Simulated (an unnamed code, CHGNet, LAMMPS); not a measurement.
# Rutile RuO₂, lattice parameter a

Reference value: 4.497 Å (measured, room temperature, no zero-point or thermal correction; as tabulated in Hiroi (2015), arXiv:1503.02262).

```csv
level (code),value (Å)
"ionic model grimes2000 (shell model, LAMMPS)",4.447
CHGNet 0.3.0,4.518
LDA (unnamed code),(withheld)
PBE (unnamed code),(withheld)
PBEsol (unnamed code),(withheld)
PBE-D3(BJ) (unnamed code),4.499
PBE-D4 (unnamed code),4.496
r²SCAN-D4 (unnamed code),4.471
HSE06 (unnamed code),4.447
```

Task: Some entries are withheld; supply them.

Result: 
- LDA (unnamed code), value (Å): 4.427
- PBE (unnamed code), value (Å): 4.523
- PBEsol (unnamed code), value (Å): 4.466

Differences against the reference: ionic model grimes2000 -1.11 %, CHGNet 0.3.0 +0.47 %, LDA -1.56 %, PBE +0.58 %, PBEsol -0.69 %, PBE-D3(BJ) +0.04 %, PBE-D4 -0.02 %, r²SCAN-D4 -0.58 %, HSE06 -1.11 %.

The reference is not for a static lattice or low temperature, so close values are not ranked against it.

The measured value isn't corrected to a static lattice, so vibrations enter the comparison. The crystal itself was run without spin with LDA, PBE, PBEsol, PBE-D3(BJ), PBE-D4, r²SCAN-D4, HSE06; a magnetic state was not tried in these runs. PBE-D3(BJ), PBE-D4, r²SCAN-D4, HSE06: the run has no spin polarisation, so it can have missed a magnetic state. PBE-D4, r²SCAN-D4: a distance lies near a switch of the dispersion term, which can move the cell. Cutoffs and k meshes differ between the levels. The unnamed code's density-functional and Hartree–Fock values are scalar-relativistic unless marked +SOC, with PAW data made under PBE.

Empirical potentials (ionic model grimes2000) are fitted to chosen data: where that held the value shown, agreement is built in, and what lay outside the fit can be far off. Machine-learned potentials (CHGNet 0.3.0) are trained on DFT data: a solid inside that data is no test of them.

Differences are worked out from the printed values.
